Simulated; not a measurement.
A computed series for CsPbBr3: response to strain

The parent structure is CsPbBr3 in the cubic perovskite structure (space group Pm-3m, No. 221; a = 5.770 Å). Axes: x, y, z lie along the cube axes.

Strains are applied to the cell and any free atomic positions relax.

All numbers come from LDA/PAW, spin-orbit coupling left out.

Notes on the quantities. pressure: mean of the normal stresses, compression positive; energy relative to the base: free energy F.

```csv
variant,hole mass,pressure,band gap,energy relative to the base,volume per atom
base,0.11 mₑ (at R),0.00 GPa,1.17 eV,0 meV/atom,38.42 Å³
uniaxial strain ε_zz = −3.00 %,"0.082 mₑ along z, 0.094 mₑ across (at R)",0.90 GPa,0.92 eV,+7.6 meV/atom,37.27 Å³
uniaxial strain ε_zz = −2.40 %,"0.087 mₑ along z, 0.097 mₑ across (at R)",0.69 GPa,0.97 eV,+4.7 meV/atom,37.50 Å³
uniaxial strain ε_zz = −1.80 %,"0.091 mₑ along z, 0.100 mₑ across (at R)",0.50 GPa,1.03 eV,+2.6 meV/atom,37.73 Å³
uniaxial strain ε_zz = −1.20 %,"0.096 mₑ along z, 0.10 mₑ across (at R)",0.33 GPa,1.07 eV,+1.1 meV/atom,37.96 Å³
uniaxial strain ε_zz = −0.60 %,0.10 mₑ (at R),0.16 GPa,1.12 eV,+0.3 meV/atom,38.19 Å³
```

With Pb present, leaving out spin-orbit coupling can change the band edges. Effective masses come from finite differences of ±0.01 Å⁻¹. Whether these cells are dynamically stable was not tested. Many cubic perovskites are stable only at high temperature; tilts and polar distortions were not tested. This is not the structure that CsPbBr3 has at room temperature and ambient pressure.
